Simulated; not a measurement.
## Energy of SiC (space group No. 62) less that of 3C-SiC, by level of theory

The No. 62 structure is hypothetical: a cell generated from the GeS type and then relaxed, not a known polytype of SiC. No measured value is used here.

```json
[
 {"level (code)": "PBE", "value (meV/atom)": "187"},
 {"level (code)": "PBEsol", "value (meV/atom)": "211"},
 {"level (code)": "PBE-D3(BJ)", "value (meV/atom)": "(withheld)"}
]
```

What belongs in the gaps?


- PBE-D3(BJ), value (meV/atom): 228

Each level is taken at its own relaxed cell. The program's density-functional and Hartree–Fock values are scalar-relativistic unless marked +SOC, with PAW data made under PBE.
